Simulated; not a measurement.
## Step by step: formation energy of CuI2 (CdI2 type, P-3m1) from the elements

Consider the formation energy of CuI2 (CdI2 type, P-3m1) from the elements. Reaction: 2 I (Cmce) + Cu (fcc) → CuI2 (CdI2 type). A negative value means that the right-hand side lies lower. The value is per atom of the solid.

CuI2 (CdI2 type, P-3m1), 3 atoms in the cell; this is a structure built by hand that this text hasn't matched to a measured one; metallic (partly filled levels) with PBE; spin state with PBE: run without spin. Conventional cell: a = b = 3.937 Å, c = 6.152 Å, α = β = 90.00°, γ = 120.00°.

Method: PAW, neutral cells at 0 K with nuclei at rest, on structures from PBE+D3(BJ). The program runs with its PAW set soft_1. Other levels take these structures. The lattices are those relaxed with PBE+D3(BJ), so at other levels the solids can be strained, which adds to the spread. A dispersion term (D3(BJ), or D4 for r2SCAN) was computed beside these levels and is taken off wherever the name lacks it. Space groups of crystals are read within 0.01 Å. Spin-orbit coupling is left out. The d electrons get no Hubbard U.

Total energies of the cells in eV, at zero smearing width. They compare only within one column; the weights balance every element.

```
cell              atoms  weight        r2SCAN        PBEsol
----------------  -----  ------  ------------  ------------
CuI2 (CdI2 type)      3      +2  -21687.63865  -21453.64312
I (Cmce)              4      −1  -30112.39467  -29729.53213
Cu (fcc)              1      −2   -6631.25253   -6588.78050
```

r2SCAN: 2 × (-21687.63865) − (-30112.39467) − 2 × (-6631.25253) = -0.378 eV; dividing by 6 atoms gives -0.06 eV/atom.

PBEsol: 2 × (-21453.64312) − (-29729.53213) − 2 × (-6588.78050) = -0.193 eV; dividing by 6 atoms gives -0.03 eV/atom.

What follows from the r2SCAN value: A formula unit of CuI2 has 3 atoms, so it forms with -0.0629 × 3 = -0.189 eV, or -18.2 kJ/mol at 96.485 kJ/mol per eV.
